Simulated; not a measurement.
Starting structure for the (110) surface of germanium, Sn on one of 2 atoms under the surface, no caps (bottom of the slab: built like the top, H on every dangling bond, free).

```yaml
crystal:
  lattice:
    - [4.07294, 0.00000, 0.00000]
    - [0.00000, 5.76000, 0.00000]
    - [0.00000, 0.00000, 30.00000]
  atoms:
    - { symbol: Ge, position: [0.00000, 0.00000, 0.31772] }
    - { symbol: Ge, position: [0.50000, 0.75000, 0.31772] }
    - { symbol: Ge, position: [0.50000, 0.50000, 0.38560] }
    - { symbol: Ge, position: [0.00000, 0.25000, 0.38560] }
    - { symbol: Ge, position: [0.00000, 0.00000, 0.45348] }
    - { symbol: Ge, position: [0.50000, 0.75000, 0.45348] }
    - { symbol: Ge, position: [0.50000, 0.50000, 0.52136] }
    - { symbol: Ge, position: [0.00000, 0.25000, 0.52136] }
    - { symbol: Ge, position: [0.00000, 0.00000, 0.58925] }
    - { symbol: Ge, position: [0.50000, 0.75000, 0.58925] }
    - { symbol: Sn, position: [0.50000, 0.50000, 0.65713] }
    - { symbol: Ge, position: [0.00000, 0.25000, 0.65713] }
    - { symbol: Ge, position: [0.00000, 0.00000, 0.72501] }
    - { symbol: Ge, position: [0.50000, 0.75000, 0.72501] }
    - { symbol: H, position: [0.00000, 0.15737, 0.27499] }
    - { symbol: H, position: [0.50000, 0.59263, 0.27499] }
```

These are PBE (plane waves to 420 eV, PAW) values and carry that method's errors.

Set-up: 16 atoms, 13.5 Å thick at the start with caps and adatoms (thin: gaps and levels are the slab's own); mesh 7x5x1; 0.025 eV smearing; dipole correction on; 2 atoms held, the rest relaxed; held to the start's symmetry, so lower structures may exist; no spin (no spin-polarised run to compare, though such a face may carry moments), no spin-orbit, no U. Held atoms (counted from 1): 7, 8.

Task: Which atoms move most when this structure relaxes, how far, and what energy is gained?

Result: the energy falls by 1.10 eV; like top atoms buckled by 1.0 Å. Moves over a fifth of the largest (Å, atoms counted from 1):

```tsv
atom	Δx	Δy	Δz
Ge14	0.00	-0.27	0.78
Ge13	0.00	-0.62	-0.24
Sn11	0.00	0.05	0.29
Ge12	0.00	-0.26	0.11
```

Path of the relaxation:

| step | E − E_final (eV) | largest force component (eV/Å) |
|---|---|---|
| 1 | 1.099 | 1.763 |
| 3 | 0.544 | 0.469 |
| 4 | 0.396 | 0.557 |
| 6 | 0.068 | 0.323 |
| 7 | 0.016 | 0.155 |
| 9 | 0.001 | 0.102 |
| 10 | 0.001 | 0.091 |
| 12 | 0.000 | 0.006 |
